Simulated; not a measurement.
Results of PBE0 (PAW) for CoF3 (P-1, No. 2; cell taken from a computed entry).

Numerical settings: plane-wave cutoff 500 eV, 6×6×6 k mesh, gaussian smearing 0.02 eV, spin-polarised (first Co high-spin with 3.2 μB, second Co low-spin with almost no moment; 4 μB per cell), scalar-relativistic PAW data made under PBE.

Cell (relaxed with r²SCAN):

```xyz
8
Lattice="4.7952 0.0034 0.0017 2.3595 4.2024 0.0017 2.3798 1.3643 4.3732" Properties=species:S:1:pos:R:3 pbc="T T T"
Co     0.0000     0.0000     0.0000
Co     4.7672     2.7851     2.1883
F      3.8775     4.0207     1.1423
F      5.6569     1.5494     3.2343
F      4.1300     1.4269     1.1182
F      5.4044     4.1433     3.2584
F      6.2499     2.9357     1.0904
F      3.2845     2.6345     3.2862
```

Predict the band gap.


band gap: 4.08 eV (on the SCF k mesh)

Note: the magnetic order was assumed, not searched for or taken from measurement, and this mixed-spin state differs from real CoF3, a high-spin antiferromagnet; a magnet's gap depends somewhat on the PAW data; cell and atoms aren't relaxed at this level (largest force component 0.10 eV/Å).

Static lattice: no zero-point or thermal effects.
